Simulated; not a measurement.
An input for WSe2 on TaS2 (TaS2 trigonal-prismatic (1H); WSe2 trigonal-prismatic (1H); facing atoms over hollows or bridges; layers strained to one cell):

Input:
```yaml
crystal:
  lattice:
    - [3.312845022, 0.0, 0.0]
    - [-1.656422511, 2.869007948, 0.0]
    - [0.0, 0.0, 27.6]
  atoms:
    - { symbol: S, position: [0.666666667, 0.333333333, 0.330475367] }
    - { symbol: Ta, position: [0.333333333, 0.666666667, 0.387314514] }
    - { symbol: S, position: [0.666666667, 0.333333333, 0.4438634] }
    - { symbol: Se, position: [0.0, 0.0, 0.548159345] }
    - { symbol: W, position: [0.666666667, 0.333333333, 0.608768635] }
    - { symbol: Se, position: [0.0, 0.0, 0.66946224] }
  symmetry: { detect: true }
basis:
  ecutwfc: 500
  ecutrho_ratio: 4
  xc_grid: 4
kpoints:
  mp_grid: { grid: [15, 15, 1] }
hamiltonian:
  xc: r2scan
  dispersion: none
  pseudopotentials: { kind: paw }
scf:
  n_extra_bands: 18
  occupations: { method: fermi_dirac, width: 0.05 }
  convergence: { dr2_threshold: 0.000000001 }
output:
  eigenvalues: true
efield:
  axis: 3
  dipole_correction: true
```

All values below come from r2SCAN (plane waves to 500 eV, PAW). Spin–orbit coupling is left out; the runs are not spin-polarised. Its k-point mesh 15×15×1, Fermi–Dirac width 0.05 eV. A dipole correction is on.

Problem. Write the closing report of this run, without the band table and long remarks, to eight decimals at most.

Solution. 
```
SCF converged after 19 iterations
an eigenvalue changed by more than its tolerance at an iteration that met the thresholds in force, so the SCF went on 2 times, its first undamped step at …
Free energy (F): -33114.849303 eV
Harris-Foulkes:  -33114.849303 eV  (|F-HF|=1.60e-10)
Internal energy: -33114.828590 eV  (E = F + TS)
E sigma→0 (E₀):  -33114.838946 eV
Entropy (-TS):   -0.020713 eV (-3.452 meV/atom)
Fermi energy:    1.865224 eV
Dipole field:    D = 0.027577 V/Å  (p = 0.039978 e·Å, saw-weighted, corrected)
Work function:   Φ+ = 5.3388 eV   Φ− = 6.0999 eV
Levels:          The Fermi level and band energies are counted from a zero that moves with the ramp; work functions are not
--- Per-component energies (eV) ---
  E_band       = -1770.131646
  E_kinetic    = 1270.840071
  E_local      = -86640.940101  (includes V_loc(G=0)·N_el)
  E_nonlocal   = -1117.263589
  E_hartree    = 42705.129407
  E_xc         = -834.738987
  E_vxc        = -883.917758  (∫ρ·V_xc dr)
  E_paw        = -22085.722410  (= ΣΔE_a)
  E_vpaw       = 148.723575  (= ΣTr[D̂ρ^β])
  E_aug_tail   = -0.000395  (compensation charges beyond the density's cutoff)
  E_vtau       = 43.830189  (kinetic-family band-sum trace: ∫τ·v_τ [+ j·A + Jᵃ·Aᵃ] dr)
  E_efield     = 0.000551  (sawtooth field / dipole correction)
  E_vefield    = -1.664250  (∫n·V_field dr)
  E_ewald      = 33592.960166
  E_core_change = -5.093303  (= ΣΔE_core)
  E_smearing   = -0.020713  (= −TS)
  E_closure    = 0.000000  (closes the sum)
  Σ components = -33114.849303   (vs F -33114.849303, Δ=0.00e0)
```

Cost: about 2.3 core-minutes (a rough figure).
